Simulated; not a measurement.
```xyz
12
Lattice="2.2337 0.0000 0.0000 -1.1169 1.9345 0.0000 0.0000 0.0000 21.7425" Properties=species:S:1:pos:R:3 pbc="T T T"
Be     0.0000     0.0000     0.0000
Be     0.0000     1.2896     1.7888
Be     0.0000     2.5793     3.6114
Be     0.0000     0.0000     5.4356
Be     0.0000     1.2896     7.2598
Be     0.0000     2.5793     9.0825
Be     0.0000     0.0000    10.8713
Be     0.0000     2.5793    12.6600
Be     0.0000     1.2896    14.4827
Be     0.0000     0.0000    16.3069
Be     0.0000     2.5793    18.1311
Be     0.0000     1.2896    19.9538
```

Calculation: PBE (plane waves to 420 eV, PAW). Scalar-relativistic, without spin–orbit coupling. Its k-point mesh 27×27×4, Fermi–Dirac width 0.1 eV.

Q: This stack holds a planar fault. Which, and at what energy?

A: 2 × twin boundary in 3C of Be (in a parent form that need not be the stable one), layers hccccchccccc; about -410 mJ/m² each.
